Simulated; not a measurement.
Consider this model of liquid or glassy (it is in mid-quench) alumina (Al32O48). The frame is taken from the quench, at a set temperature of 2175 K (mean kinetic temperature of the ramp that ends there 2397 K), run with the CHGNet potential and a short-range wall. O atoms were pushed apart under 1.9 Å during the dynamics, to hinder bonds among them. The volume is set by the preparation, not predicted. It is a model cell: composition and starting density were chosen by hand, and all elements were melted together. The stretch lasted under a few ps.

```
CELL_PARAMETERS angstrom
      9.77538     0.00000     0.00000
      0.00000     9.77538     0.00000
      0.00000     0.00000     9.77538
ATOMIC_POSITIONS crystal
  Al 0.71064 0.65776 0.25915
  Al 0.28997 0.28035 0.50471
  Al 0.15918 0.76851 0.74749
  Al 0.29443 0.76055 0.16781
  Al 0.05190 0.31157 0.01968
  Al 0.78077 0.38205 0.20635
  Al 0.93483 0.10058 0.11530
  Al 0.30986 0.26522 0.83437
  Al 0.42984 0.66510 0.74840
  Al 0.98689 0.52846 0.74362
  Al 0.04167 0.20557 0.60338
  Al 0.17039 0.53852 0.01214
  Al 0.98523 0.77007 0.49224
  Al 0.45888 0.46341 0.05070
  Al 0.53644 0.44397 0.48989
  Al 0.29798 0.65442 0.46203
  Al 0.71471 0.51229 0.92298
  Al 0.39687 0.94815 0.91622
  Al 0.97896 0.77054 0.19872
  Al 0.99238 0.01967 0.38376
  Al 0.07829 0.46915 0.33279
  Al 0.59208 0.26521 0.70621
  Al 0.60021 0.15635 0.99513
  Al 0.83898 0.35677 0.49831
  Al 0.55072 0.93682 0.63173
  Al 0.45456 0.94452 0.26838
  Al 0.70836 0.92076 0.11596
  Al 0.07615 0.01027 0.84143
  Al 0.79475 0.99726 0.64410
  Al 0.53329 0.22936 0.30755
  Al 0.27589 0.93191 0.48988
  Al 0.82598 0.80292 0.84647
  O  0.66366 0.27457 0.87311
  O  0.16994 0.14005 0.75119
  O  0.12301 0.71348 0.10450
  O  0.89786 0.92245 0.19602
  O  0.98538 0.15697 0.27921
  O  0.87188 0.30994 0.06312
  O  0.41653 0.11027 0.27538
  O  0.87152 0.91650 0.50746
  O  0.01175 0.82313 0.81197
  O  0.52528 0.55855 0.89731
  O  0.56619 0.32581 0.13597
  O  0.43437 0.33293 0.41071
  O  0.23656 0.90071 0.84042
  O  0.44760 0.98897 0.50323
  O  0.88058 0.71161 0.32692
  O  0.41861 0.57489 0.58293
  O  0.28646 0.34935 0.99287
  O  0.38555 0.80214 0.33803
  O  0.63303 0.09938 0.62112
  O  0.34143 0.60084 0.07681
  O  0.70541 0.53752 0.10304
  O  0.75109 0.09259 0.12394
  O  0.94617 0.37071 0.65469
  O  0.70373 0.27910 0.34428
  O  0.26380 0.62460 0.81962
  O  0.69816 0.88090 0.74522
  O  0.91419 0.04274 0.76801
  O  0.36238 0.34262 0.67232
  O  0.45220 0.85010 0.74880
  O  0.37802 0.88766 0.08567
  O  0.23802 0.78237 0.58508
  O  0.08726 0.09394 0.01606
  O  0.12296 0.34482 0.45808
  O  0.15022 0.60230 0.37869
  O  0.68040 0.38632 0.60525
  O  0.88773 0.46035 0.35100
  O  0.01137 0.66229 0.63347
  O  0.58144 0.56684 0.35731
  O  0.79576 0.78766 0.02236
  O  0.87712 0.16438 0.53344
  O  0.43633 0.14396 0.83768
  O  0.09196 0.85852 0.35951
  O  0.06423 0.44820 0.88326
  O  0.82090 0.58476 0.79332
  O  0.58949 0.00220 0.97675
  O  0.16519 0.08520 0.50782
  O  0.12190 0.44144 0.16246
  O  0.60604 0.85755 0.25503
```

Calculation: PBE, scalar-relativistic without spin-orbit coupling (plane waves to 420 eV, PAW). Sampling: the zone centre alone; Fermi-Dirac width 0.1 eV; no spin polarisation.

Question: What static pressure (without the ions' kinetic part) does the frame have on this sampling and cutoff?

Answer: -0.30 GPa

Question: What forces act on the atoms?

Answer: 
```tsv
atom	Fx	Fy	Fz
Al1	-1.70	0.41	1.30
Al2	-1.39	-0.36	1.04
Al3	2.20	-2.58	0.79
Al4	-0.99	-2.98	-1.23
Al5	0.64	0.33	0.73
Al6	-0.77	-1.63	0.15
Al7	-1.95	-0.88	2.81
Al8	-1.68	-1.10	-1.77
Al9	-1.00	-1.55	1.96
Al10	-1.78	-2.42	-1.02
Al11	-0.65	0.30	1.60
Al12	2.96	1.69	-0.13
Al13	-1.14	-1.01	-1.61
Al14	-1.00	-0.39	-0.57
Al15	2.77	4.69	1.00
Al16	0.87	0.84	0.71
Al17	-1.15	-0.55	-1.32
Al18	1.47	0.96	-1.79
Al19	2.09	1.28	-1.20
Al20	-1.56	0.67	0.30
Al21	-3.84	-6.46	-1.62
Al22	0.21	-2.61	1.23
Al23	2.16	8.89	1.11
Al24	-1.13	-3.03	0.57
Al25	-0.05	1.23	2.10
Al26	1.49	0.12	-1.23
Al27	0.87	0.42	-0.46
Al28	0.38	0.08	0.78
Al29	2.03	4.76	0.17
Al30	2.56	1.38	-2.37
Al31	-0.68	1.43	-0.13
Al32	1.40	-1.02	-0.31
O33	0.06	2.35	-0.52
O34	-0.47	3.69	-0.03
O35	-0.85	0.21	0.08
O36	0.76	2.16	-0.33
O37	0.81	0.88	-1.19
O38	1.89	0.32	0.11
O39	-0.70	-0.21	-0.95
O40	1.92	-2.00	-1.02
O41	-3.59	0.50	2.33
O42	1.87	-0.69	-1.07
O43	-1.85	-0.74	-1.17
O44	-2.30	-0.80	0.09
O45	-0.51	2.16	1.32
O46	-2.08	-0.97	-1.37
O47	-2.27	-2.14	1.05
O48	0.60	0.87	-1.33
O49	0.81	0.67	-0.91
O50	-5.43	-3.50	1.26
O51	0.57	0.33	1.05
O52	0.62	-0.19	2.23
O53	1.34	0.31	1.99
O54	-1.27	2.22	-1.18
O55	1.01	0.91	-0.44
O56	-0.10	0.86	0.74
O57	-1.33	0.89	-0.56
O58	0.77	-1.31	-1.71
O59	0.09	0.72	0.79
O60	0.62	-1.68	-0.95
O61	0.10	-2.41	0.88
O62	0.00	1.25	1.06
O63	0.37	0.58	-1.69
O64	-1.44	1.98	-0.95
O65	2.20	-1.19	1.14
O66	4.44	5.74	2.35
O67	-2.30	0.95	-1.56
O68	0.36	-1.00	-0.47
O69	1.03	0.35	-1.76
O70	1.29	0.03	0.01
O71	-0.59	-0.70	-0.72
O72	1.46	0.40	-0.93
O73	0.57	-1.37	1.63
O74	0.73	0.91	1.19
O75	0.33	-0.06	2.40
O76	-1.15	1.20	2.44
O77	-2.59	-10.04	-0.55
O78	0.72	-0.61	-1.22
O79	-1.61	-1.31	-1.76
O80	3.46	-1.42	-1.39
```
(forces in eV/Å)
